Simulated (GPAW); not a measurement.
Checking a run of GPAW on GaSe (P6_3mc, 16 atoms in the cell). The aim is a self-consistent single point with DFT LDA (Perdew-Wang 92), plane waves, GPAW PAW datasets LDA (gpaw-data 1.0.1).

Cell that was meant: a = 3.7743 Å, b = 3.7743 Å, c = 33.0090 Å, α = 90.00°, β = 90.00°, γ = 120.00°.

Part of the input:

```python
                                [0.000000, 0.000000, 0.823070]],
              pbc=True)

calc = GPAW(mode=PW(80),
            xc='LDA',
            kpts={'size': (4, 4, 1), 'gamma': True},
            occupations=FermiDirac(0.0),
```

Log, with long lists cut:

```
Input parameters:
  convergence: {bands: -2,
                forces: 0.001}
  kpts: {gamma: True,
         size: (4, 4, 1)}
  maxiter: 100
   [... lines left out ...]
  15 Se     0.000000    0.000000   27.168742    ( 0.0000,  0.0000,  0.0000)

Unit cell:
           periodic     x           y           z      points  spacing
  1. axis:    yes    3.774320    0.000000    0.000000     8     0.4086
  2. axis:    yes   -1.887160    3.268657    0.000000     8     0.4086
  3. axis:    yes    0.000000    0.000000   33.009030    70     0.4716

  Lengths:   3.774320   3.774320  33.009030
  Angles:   90.000000  90.000000 120.000000

Effective grid spacing dv^(1/3) = 0.4496
     iter     time        total  log10-change:
                         energy   eigst   dens  force
iter:   1 --:--:--   -59.991266   -0.53
iter:   2 --:--:--   -60.019449   -1.96  -0.88
iter:   3 --:--:--   -59.727782   -2.36  -0.90
iter:   4 --:--:--   -59.660695   -2.32  -1.13
iter:   5 --:--:--   -59.624510   -2.37  -1.87
iter:   6 --:--:--   -59.628923   -2.93  -2.11
iter:   7 --:--:--   -59.614376c  -2.56  -2.05
iter:   8 --:--:--   -59.609773c  -3.04  -2.45
iter:   9 --:--:--   -59.610583c  -3.15  -2.70
iter:  10 --:--:--   -59.610043c  -3.41  -2.68
   [... lines left out ...]
iter:  24 --:--:--   -59.608915c  -5.55  -4.70c
iter:  25 --:--:--   -59.608915c  -5.70  -4.83c
iter:  26 --:--:--   -59.608915c  -6.06  -4.88c
iter:  27 --:--:--   -59.608915c  -6.11  -5.04c
iter:  28 --:--:--   -59.608915c  -6.33  -5.10c
iter:  29 --:--:--   -59.608915c  -6.77  -5.27c
iter:  30 --:--:--   -59.608915c  -6.69  -5.26c
iter:  31 --:--:--   -59.608915c  -7.10  -5.40c
iter:  32 --:--:--   -59.608915c  -7.19  -5.32c
iter:  33 --:--:--   -59.608915c  -7.40  -5.89c
iter:  34 --:--:--   -59.608915c  -7.61c -5.94c
iter:  35 --:--:--   -59.608915c  -7.56c -5.91c -4.10c
Converged after 35 iterations.

Dipole moment: (-0.000000, -0.000000, 0.932034) |e|*Ang

Energy contributions relative to reference atoms: (reference = -950601.837947)

Kinetic:        +62.816741
Potential:      -55.735338
External:        +0.000000
XC:             -75.512075
Entropy (-ST):   +0.000000
Local:           +8.821757
SIC:             +0.000000
--------------------------
Free energy:    -59.608915
Extrapolated:   -59.608915

Showing only first 2 kpts
 Kpt  Band  Eigenvalues  Occupancy
  0    34      3.25156    2.00000
  0    35      4.08997    2.00000
  0    36      4.72049    0.00000
  0    37      5.32780    0.00000

  1    34      3.29543    2.00000
  1    35      3.38969    2.00000
  1    36      5.79380    0.00000
  1    37      5.92421    0.00000

   [... lines left out ...]
Fermi level: 4.40523
Gap: 0.631 eV
   [... lines left out ...]
 11 Se    0.00000    0.00000   -0.05552
 12 Se    0.00000   -0.00000   -0.06349
 13 Se    0.00000    0.00000   -0.06349
 14 Se    0.00000   -0.00000   -0.09723
 15 Se    0.00000    0.00000   -0.09723

Stress tensor:
     0.024351     0.000000    -0.000000
     0.000000     0.024351     0.000000
     0.000000     0.000000     0.030821
Stress (GPa, Voigt): [ 3.9015  3.9015  4.9381  0.     -0.      0.    ]
```

Task: Is this run sound? If not, what is wrong?

Result: The run is not sound. The fault is a basis or grid far too coarse for these potentials. Far below the cutoff that the potentials were made for, the basis cannot represent the orbitals near the nuclei, and energies, forces and above all the stress go wrong. To fix it, restore the cutoff that the potentials need and check convergence. The run converged in 35 iterations without an error; against the sound input the free energy goes up by 656 meV/atom, the pressure goes from -1.29 to -4.25 GPa, the largest force goes from 0.069 to 0.231 eV/Å and the gap on the mesh goes from 0.805 to 0.631 eV.

The sound input it was made from differs as follows (other fixes are possible):
```diff
-calc = GPAW(mode=PW(80),
+calc = GPAW(mode=PW(600),
```

With that input, the run converged in 37 iterations: free energy E − TS (from the program's reference atoms) -70.1050 eV; top of the valence band (on the code's own zero) 3.90 eV; gap on the k-point mesh 0.81 eV; pressure -1.29 GPa; largest force (vector length) 0.069 eV/Å (DFT LDA (Perdew-Wang 92), plane waves, GPAW PAW datasets LDA (gpaw-data 1.0.1)).

On the sound input: the starting cell comes from a database of computed structures (which also holds hypothetical and non-ambient phases and stackings), without a prior relaxation at this level.
